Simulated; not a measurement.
LaBr₃ (P6₃/m, No. 176): properties by level of theory

```csv
level (code),equilibrium lattice constant a (Å),c axis length (Å)
BLYP,8.497,4.504
RPBE,11.992,4.082
PBE-D4,7.951,4.495
r²SCAN-D4,8.005,4.514
```

Caveats: under BLYP, also run without a dispersion correction, the cell's volume is over a tenth larger than the published one's (35.2 Å³ per atom, against 30.8 under PBE-D4 and 31.3 under r²SCAN-D4): the level's own overestimate. Under RPBE, run without a dispersion correction, the crystal has come apart into separate chains along c, with six Br around each La (63.5 Å³ per atom against 30.8 under PBE-D4, bulk modulus 0.35 GPa): its a is the spacing of barely bound chains, not a lattice constant of the dense crystal. The program's density-functional and Hartree–Fock values are scalar-relativistic unless marked +SOC, with PAW data made under PBE.

Static lattice: no zero-point or thermal effects.

The program is a code for electronic structure.
